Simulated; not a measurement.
Surface energy of the (21-31) surface of hcp Os in its 1x1 cell, outermost plane spacing 0.15 Å in the ideal cut, worked from total energies, which count from the potentials' own zero.

Method: r2SCAN, at the PBE geometry (plane waves to 500 eV, PAW).

Model: 24-atom slab, 9.9 Å thick at the start (thin: gaps and levels are the slab's own), 8x6x1 mesh, Fermi-Dirac 0.1 eV, dipole correction, single point; on the structure that PBE left under its start's symmetry; no spin, no spin-orbit, no U.

| quantity | value |
|---|---|
| slab, Os24 | -273525.8449 eV |
| bulk cell, Os2, on the slab's in-plane mesh | -22795.2525 eV |
| area of one face | 32.347 Å² |

**Question.** What surface energy follows, as the mean over the slab's two faces?

**Answer.** the slab holds N = 12 bulk cells, so E(slab) − N·E(bulk) = 17.186 eV. Divided by 2A = 64.69 Å² this is 265.6 meV/Å², and with 1 eV/Å² = 16.02 J/m², γ = 4.26 J/m².
